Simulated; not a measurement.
Structures of equal composition on the (113) surface of silicon: 1 pair of surface atoms bonded, H on both atoms of one pair (paired Si at depth 0.0 Å) alone; 1 pair of surface atoms bonded, H on all but both atoms of one pair (paired Si at depth 0.0 Å). The slabs share one bottom face, and each structure is named by its start. These are constructed structures in small cells; real faces may alloy, dewet or reconstruct in larger ones, and not all known structures of the face are among them. Slabs of about 17 Å, Fermi-Dirac smearing of 0.025 eV. Bottom of the slabs: built like the top, H on every dangling bond, free. Relaxed from the named starts with such symmetry as they have, on meshes of like density; energies extrapolated to zero smearing; spin only where a row says so; no spin-orbit coupling, no U. Brackets mark spin-polarised runs, whose order is one that fits the cell. Where a second, spin-polarised start was run, the lower counts.

Calculation: PBE (plane waves to 420 eV, PAW).

Put the candidates in order of energy per 1x1 cell, lowest first, for PBE.

1 pair of surface atoms bonded, H on all but both atoms of one pair (paired Si at depth 0.0 Å) (0.000 eV [spin start, no net moment], gap 0.46 eV on the mesh), 1 pair of surface atoms bonded, H on both atoms of one pair (paired Si at depth 0.0 Å) alone (0.110 eV [spin, 2.0 μB per 2x1 cell, the cell that was run], gap 0.35 eV on the mesh)
